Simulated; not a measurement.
Effect of O on a Se site, symmetric start on Bi2Se3

Start from a 15-atom supercell of Bi₂Se₃ in the Bi2Te3 type structure (space group R-3m, No. 166; a = 4.144 Å, c = 28.448 Å (hexagonal axes)) at its relaxed geometry.

The change: a neutral O on a Se site, symmetric start, atoms relaxed at fixed cell.

Calculations: Kohn–Sham DFT with the PBE-D3(BJ) functional, run with PAW and 420 eV plane waves, no spin-orbit coupling. Settings: 3×4×4 k-points, 0.01 eV Fermi–Dirac smearing.

```json
{
 "largest_displacement_of_a_host_atom_from_its_site_in_the_perfect_cell": "0.23 Å"
}
```

Other magnetic orders, which the real material may have, were not ruled out. The cell is small, so the values are those of an ordered compound at a high defect concentration; dilute-limit values will differ. The defect started on the symmetric site and kept its symmetry, so it may sit on a saddle. Starting moments died away, wholly or in part, for O on a Se site; another magnetic solution may exist. The defect cell is spin-polarised and ends with 0.0 μB.
